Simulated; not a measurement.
# Antifluorite K2Se: band gap by level of theory

No measured value is used here.

| level (code) | value (eV) |
|---|---|
| LDA | [?] |
| PBEsol+SOC | 1.96 (indirect) |
| B3LYP (VWN-RPA form) | 3.37 (indirect) |
| HSE06+SOC | [?] |
| PBE0 | 3.69 (indirect) |
| G0W0@PBEsol+SOC | 3.60 ± 0.004 |

### Question
Complete the blanks.

### Answer

- LDA, value (eV): 1.90 (indirect)
- HSE06+SOC, value (eV): 2.91 (indirect)

Computed values are for a static lattice. Spin–orbit coupling is included only where a level's name says +SOC; with heavier elements it mostly lowers gaps and can invert bands.  A ± on a computed value is a rough bar: the spread of its extrapolation, a floor set from checks against published values, or a statistical error. G0W0@PBEsol+SOC: spin–orbit coupling enters as the shift of the gap found with a semilocal functional. Values are at the measured cell. Cutoffs and k meshes differ between the levels. The program's density-functional and Hartree–Fock values are scalar-relativistic unless marked +SOC, with PAW data made under PBE.
